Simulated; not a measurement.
# A computed series for MgI2: response to strain

The reference is MgI2 in the CdI2 type structure (space group P-3m1, No. 164; a = 4.0597 Å, c = 6.5802 Å; layered, stacked along the Cartesian z axis). Axes: x lies along a and z along c of the hexagonal cell.

Strains are applied to the cell and any free atomic positions relax; under biaxial strain the out-of-plane vector relaxes too.

The values are results of PBEsol-D3(BJ), no SOC, not measurements.

```csv
"biaxial strain, plane normal [001], relaxed out of plane (%)",out-of-plane strain (%)
0,0.00
0.5,-0.29
1,?
1.5,-0.93
2,-1.26
2.5,-1.61
3,-1.95
```

Question: Fit ε⊥ = −νε + γε² (strains in %) to the rows shown and predict the withheld row.

Answer: Least squares on the printed values gives ν = 0.59 (the biaxial Poisson response) and γ = -0.022 (largest residual 0.01 %); this predicts -0.61 %, and the run gives -0.62 %, in agreement.

Stability against distortions was not tested.
